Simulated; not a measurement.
Inside the gap of an insulator the Bloch states are evanescent, with a wavenumber k + iκ along the transport direction.

```xyz
2
Lattice="3.8700 0.0000 0.0000 0.0000 3.8700 0.0000 1.9350 1.9350 2.7365" Properties=species:S:1:pos:R:3 pbc="T T T"
Al     0.0000     0.0000     0.0000
P      1.9350     3.8700     1.3682
```

The cell is taken as given.

Transport runs along the normal of the first two printed cell vectors, the (001) plane of the conventional cell.

No gap correction and no spin-orbit coupling; mid-gap is the computed energy nearest the middle.

### Question
Compute, with r2SCAN, the band gap and the smallest decay constant κ at mid-gap.

### Answer
Gap 1.92 eV on a 12×12×12 mesh; κ = 0.198 1/Å, at the zone centre.
